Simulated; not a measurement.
**CuCl2 (C2/m, No. 12)**

These are PBE0 (PAW) values and carry that method's errors.

Settings: plane-wave cutoff 500 eV, 8×8×4 k mesh (along the axes of the cell as run), gaussian smearing 0.02 eV, spin-polarised start, scalar-relativistic PAW data made under PBE.

Cell (relaxed with r²SCAN):

```yaml
crystal:
  lattice:
    - [3.47318, -1.65356, 0.03192]
    - [3.47318, 1.65356, 0.03192]
    - [-3.30503, 0.00000, 5.94203]
  atoms:
    - { symbol: Cu, position: [0.00000, 0.00000, 0.00000] }
    - { symbol: Cl, position: [0.71964, 0.71964, 0.22687] }
    - { symbol: Cl, position: [0.28036, 0.28036, 0.77313] }
```

```yaml
band_gap: 3.14 eV (on the SCF k mesh)
```

Note: the magnetic order was assumed, not searched for or taken from measurement; cell and atoms aren't relaxed at this level (pressure 0.8 GPa); the cell has widely spaced layers and the level no dispersion term, so their spacing and the moduli can rest on weak binding.

The computed numbers hold no vibrational or temperature effects.

The result took very roughly 11 core-minutes.
